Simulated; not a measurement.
Cell and atoms of molten Hf18O36C: The frame is taken from the liquid, at a set temperature of 3300 K (mean kinetic temperature of the stretch 3489 K), run with the CHGNet potential and a short-range wall. O atoms were pushed apart under 1.9 Å during the dynamics, to hinder bonds among them. The volume is set by the preparation, not predicted. It is a model cell: composition and starting density were chosen by hand, and all elements were melted together. Levels lie close to the Fermi energy in this frame, and no moments were tried. The stretch lasted under a few ps.

```yaml
crystal:
  lattice:
    - [8.91286, 0.00000, 0.00000]
    - [0.00000, 8.91286, 0.00000]
    - [0.00000, 0.00000, 8.91286]
  atoms:
    - { symbol: Hf, position: [0.74816, 0.48086, 0.62191] }
    - { symbol: Hf, position: [0.13166, 0.57446, 0.09681] }
    - { symbol: Hf, position: [0.11238, 0.73408, 0.76029] }
    - { symbol: Hf, position: [0.86644, 0.14305, 0.51601] }
    - { symbol: Hf, position: [0.66879, 0.12551, 0.16657] }
    - { symbol: Hf, position: [0.45528, 0.68000, 0.81130] }
    - { symbol: Hf, position: [0.48626, 0.70339, 0.21091] }
    - { symbol: Hf, position: [0.01387, 0.57158, 0.42509] }
    - { symbol: Hf, position: [0.76749, 0.88362, 0.82123] }
    - { symbol: Hf, position: [0.43370, 0.37377, 0.98174] }
    - { symbol: Hf, position: [0.22043, 0.92869, 0.41588] }
    - { symbol: Hf, position: [0.03514, 0.22099, 0.86355] }
    - { symbol: Hf, position: [0.26346, 0.34456, 0.62162] }
    - { symbol: Hf, position: [0.01137, 0.98236, 0.11409] }
    - { symbol: Hf, position: [0.80775, 0.43521, 0.99201] }
    - { symbol: Hf, position: [0.23005, 0.22337, 0.31304] }
    - { symbol: Hf, position: [0.32590, 0.99276, 0.84116] }
    - { symbol: Hf, position: [0.67824, 0.85128, 0.45491] }
    - { symbol: O, position: [0.80000, 0.99074, 0.02873] }
    - { symbol: O, position: [0.68895, 0.68742, 0.27392] }
    - { symbol: O, position: [0.54670, 0.49369, 0.27860] }
    - { symbol: O, position: [0.98628, 0.92935, 0.75055] }
    - { symbol: O, position: [0.62610, 0.34528, 0.08211] }
    - { symbol: O, position: [0.14796, 0.83515, 0.20092] }
    - { symbol: O, position: [0.29431, 0.57849, 0.69769] }
    - { symbol: O, position: [0.61387, 0.46263, 0.80061] }
    - { symbol: O, position: [0.95178, 0.53603, 0.19177] }
    - { symbol: O, position: [0.16815, 0.05694, 0.99588] }
    - { symbol: O, position: [0.69420, 0.02568, 0.61573] }
    - { symbol: O, position: [0.83905, 0.60312, 0.88035] }
    - { symbol: O, position: [0.78484, 0.05186, 0.32990] }
    - { symbol: O, position: [0.10280, 0.77306, 0.48394] }
    - { symbol: O, position: [0.48370, 0.88003, 0.39929] }
    - { symbol: O, position: [0.50598, 0.58339, 0.50756] }
    - { symbol: O, position: [0.34949, 0.86868, 0.67481] }
    - { symbol: O, position: [0.81773, 0.41278, 0.43155] }
    - { symbol: O, position: [0.29370, 0.10104, 0.53253] }
    - { symbol: O, position: [0.15989, 0.39038, 0.42910] }
    - { symbol: O, position: [0.03339, 0.75420, 0.99583] }
    - { symbol: O, position: [0.56205, 0.86604, 0.85831] }
    - { symbol: O, position: [0.40917, 0.34221, 0.45176] }
    - { symbol: O, position: [0.82802, 0.27364, 0.76865] }
    - { symbol: O, position: [0.22956, 0.29695, 0.12381] }
    - { symbol: O, position: [0.30034, 0.73771, 0.93046] }
    - { symbol: O, position: [0.93556, 0.22232, 0.07737] }
    - { symbol: O, position: [0.04714, 0.07650, 0.32122] }
    - { symbol: O, position: [0.30308, 0.64711, 0.24571] }
    - { symbol: O, position: [0.09725, 0.44195, 0.90016] }
    - { symbol: O, position: [0.52818, 0.59185, 0.03135] }
    - { symbol: O, position: [0.03625, 0.23434, 0.62498] }
    - { symbol: O, position: [0.37774, 0.19781, 0.82466] }
    - { symbol: O, position: [0.45276, 0.11176, 0.21090] }
    - { symbol: O, position: [0.95109, 0.58683, 0.63363] }
    - { symbol: O, position: [0.71345, 0.70569, 0.59133] }
    - { symbol: C, position: [0.48095, 0.47286, 0.40681] }
```

All values below come from PBE, scalar-relativistic without spin-orbit coupling (plane waves to 420 eV, PAW). Sampling: the zone centre alone; Fermi-Dirac width 0.1 eV; no spin polarisation. One k-point is coarse where levels lie close to the Fermi energy, as here: forces can move by some tenths of an eV/Å on a denser mesh.

Q: What static pressure (without the ions' kinetic part) does the frame have on this sampling and cutoff?

A: 10.70 GPa

Q: Predict the force on each atom.

A: 
```
atom     Fx     Fy     Fz
----  -----  -----  -----
Hf1   -0.22   1.10   3.26
Hf2    3.30   3.09  -2.53
Hf3   -1.31  -1.27   0.85
Hf4   -0.34   1.03   1.90
Hf5   -2.13   1.63  -2.15
Hf6    4.27  -4.04  -2.75
Hf7    5.28   4.44  -1.50
Hf8   -0.81  -0.92  -1.58
Hf9    2.94  -0.38  -0.63
Hf10  -0.22  -1.46  -0.06
Hf11   3.39  -1.85  -1.11
Hf12  -0.13   1.03  -0.29
Hf13  -0.75  -1.67   3.77
Hf14  -1.01  -2.41   0.82
Hf15   0.53  -1.06  -0.03
Hf16   2.65  -1.75   0.20
Hf17   1.09   0.83   2.85
Hf18   1.14   1.71  -4.07
O19   -2.26  -1.77  -2.10
O20    4.17   3.83   2.11
O21   -3.65  -4.47   2.97
O22    0.11   0.05  -0.15
O23    0.94  -3.07   0.59
O24    0.40   1.60   2.82
O25   -2.58  -2.45  -1.42
O26   -3.58  -0.58   0.70
O27   -1.53  -1.00   1.45
O28    0.77   0.47  -2.61
O29    1.92  -0.58   0.94
O30   -0.71   3.55  -1.50
O31   -0.66  -1.26   0.77
O32   -1.75  -2.59   2.63
O33   -4.15  -0.20  -1.47
O34   -1.19  -3.96  -1.65
O35   -1.74  -2.63  -1.82
O36    1.11  -1.65  -0.70
O37   -1.03   2.55  -0.99
O38   -2.85   3.60  -0.31
O39   -0.60   0.23  -2.94
O40   -1.45   1.84   1.29
O41    3.79   1.76  -1.80
O42   -0.70   0.92   1.34
O43    1.59   4.00  -3.51
O44   -3.68   2.10   2.17
O45   -1.23   0.96  -0.81
O46    2.11   1.12   1.87
O47   -7.73  -4.96   2.03
O48   -0.08  -0.50  -0.13
O49   -0.68  -0.44  -3.49
O50    3.35   0.59   0.35
O51    0.74   4.19  -0.19
O52    0.09   0.27  -0.12
O53    2.10  -0.42   0.31
O54    0.97  -1.20   5.18
C55    1.96   2.07   1.22
```
(forces in eV/Å)
